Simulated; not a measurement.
System: CoSn (P6/mmm, No. 191). Method: HSE06 (PAW).

Numerical settings: plane-wave cutoff 460 eV, 6×6×6 k mesh, Fermi–Dirac smearing 0.05 eV, spin-polarised with parallel moments, scalar-relativistic PAW data made under PBE.

Cell (relaxed at this level):

```
CoSn
1.0
    2.67781    -4.63811     0.00000
    2.67781     4.63811     0.00000
    0.00000     0.00000     4.20989
Co Sn
3 3
Direct
  0.50000   0.00000   0.00000
  0.50000   0.50000   0.00000
  0.00000   0.50000   0.00000
  0.00000   0.00000   0.00000
  0.33333   0.66667   0.50000
  0.66667   0.33333   0.50000
```
The run started spin-polarised and ended ferromagnetic, with the Co moments parallel.

### Question
Give the computed magnetic moment (largest site, within a sphere).

### Answer

- magnetic moment (largest site, within a sphere) = 1.17 μB

The run finds no gap. Real CoSn is a paramagnetic metal without ordered moments; hybrids such as HSE06 tend to overstate magnetism in metals.

Note: the magnetic order was assumed, not searched for or taken from measurement; the state reached need not be the lowest.

Moments are spin moments.

Spin–orbit coupling is not included.

Static lattice: no zero-point or thermal effects.
